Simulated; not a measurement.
Worked example: self-consistent single point of a (100) slab of CdS (cut from a parent of space group no. 186; 12 atoms in the cell) in the unnamed code.

Level of theory: r2SCAN, PAW files made with PBE (plane waves; the unnamed code).

```
CdS
1.0
    4.15592     0.00000     0.00000
    0.00000     6.75860     0.00000
    0.00000     0.00000    19.62750
Cd S
6 6
Direct
  0.25000   0.50022   0.25474
  0.25000   0.00022   0.37737
  0.75000   0.50022   0.43869
  0.75000   0.00022   0.56131
  0.25000   0.50022   0.62263
  0.25000   0.00022   0.74526
  0.25000   0.87678   0.25474
  0.25000   0.37678   0.37737
  0.75000   0.87678   0.43869
  0.75000   0.37678   0.56131
  0.25000   0.87678   0.62263
  0.25000   0.37678   0.74526
```

Reference input (self-consistent single point, DFT, PBE, plane waves, PAW files): basis.ecutwfc = 420 eV; kpoints.mp_grid.grid = 6 4 1; hamiltonian.xc = pbe; hamiltonian.pseudopotentials = {kind: paw} (the program's default PAW files); scf.occupations.method = fermi_dirac; scf.occupations.width = 0.1 eV. This run's input differs from it in these lines:

Unnamed-code input:
```diff
@@ -19,3 +19,3 @@
 basis:
-  ecutwfc: 420.0 eV
+  ecutwfc: 500.0 eV
 kpoints:
@@ -23,3 +23,3 @@
 hamiltonian:
-  xc: pbe
+  xc: r2scan
   pseudopotentials: { paw: { folder: ./paw }, kind: paw }
```

Log, with long lists cut:

```
SCF iter   1: F=—  HF=-55053.183020 eV  |F-HF|=—  |Δ(HF+E_count)|=         —  Δρ=3.38e-2  dr2=1.81e1  dr2_τ=4.29e-1  ethr=3.10e-3  ⟨swp⟩=8.9  Hψ=5270  notcnv=0  defer=19
all-band conjugate gradients solve this SCF's bands
preconditioner: auto → Resta (q_TF=auto, 2.211 Å⁻¹)
SCF iter   2: F=—  HF=-55048.369794 eV  |F-HF|=—  |Δ(HF+E_count)|=    4.81e0  Δρ=1.42e-2  dr2=1.35e0  dr2_τ=1.73e-1  ethr=3.10e-3  ⟨swp⟩=3.2  Hψ=2147  notcnv=0  defer=89
   [... lines left out ...]
SCF iter   9: F=—  HF=-55048.474861 eV  |F-HF|=—  |Δ(HF+E_count)|=   1.27e-7  Δρ=4.31e-5  dr2=1.99e-5  dr2_τ=2.70e-7  ethr=4.70e-8  ⟨swp⟩=2.8  Hψ=1821  notcnv=0  defer=78
SCF iter  10: F=—  HF=-55048.474862 eV  |F-HF|=—  |Δ(HF+E_count)|=   7.33e-8  Δρ=8.84e-6  dr2=4.32e-7  dr2_τ=1.71e-8  ethr=1.28e-8  ⟨swp⟩=2.0  Hψ=1303  notcnv=0  defer=78
SCF iter  11: F=-55048.474862 eV  HF=-55048.474862 eV  |F-HF|=2.82e-8  |Δ(HF+E_count)|=   1.79e-7  Δρ=2.05e-6  dr2=2.55e-8  dr2_τ=1.55e-9  ethr=6.41e-11  ⟨swp⟩=17.5  Hψ=6840  notcnv=0
SCF 1 converged in 11 iterations: F = -55048.474862 eV  dr2 = 2.55e-8
Free energy (F): -55048.474862 eV
Internal energy: -55048.380590 eV  (E = F + TS)
E sigma→0 (E₀):  -55048.427726 eV
Entropy (-TS):   -0.094272 eV (-7.856 meV/atom)
Fermi energy:    1.861403 eV
--- Forces (eV/Å), atoms counted from 1 ---
  atom   1  Cd    -0.00000000     1.42871312     0.83989430
  atom   2  Cd     0.00000000    -0.48962172    -0.52153986
  atom   3  Cd     0.00000000     0.13931739     0.20352596
  atom   4  Cd     0.00000000     0.13931739    -0.20352596
  atom   5  Cd     0.00000000    -0.48962172     0.52153986
  atom   6  Cd    -0.00000000     1.42871312    -0.83989430
  atom   7  S      0.00000000    -0.80323075    -0.20010871
  atom   8  S     -0.00000000    -0.27501396    -0.45125596
   [... lines left out ...]
  atom  12  S      0.00000000    -0.80323075     0.20010871
--- Stress (GPa, compression-positive) ---
        0.365226       0.000000      -0.000000
        0.000000      -2.579996      -0.000000
       -0.000000      -0.000000      -0.858585
  P = ⅓ Tr σ = -1.0245 GPa (-10.245 kbar)
  The stress holds the Pulay correction. Without it, at fixed plane waves, as pw.x and ABINIT print it: P = -1.0591 GPa
```

The run converged in 11 iterations. Against the reference run the largest force goes from 1.376 to 1.657 eV/Å.

The starting cell comes from a database of computed structures (which also holds hypothetical and non-ambient phases and stackings), without a prior relaxation at this level. The slab is cut from that crystal, and its faces are unrelaxed. The cut leaves each surface atom with two broken bonds, where the usual termination of this face breaks only one, so the missing gap and the large forces don't stand for the usual face. Its lattice was rescaled in the plane by a random factor within 2.5 % of one. Spin polarisation is off, though cut faces can carry moments; the slab shows no gap. Forces in this geometry exceed 1 eV/Å.

Cost on one core of a shared machine: roughly 2 min.
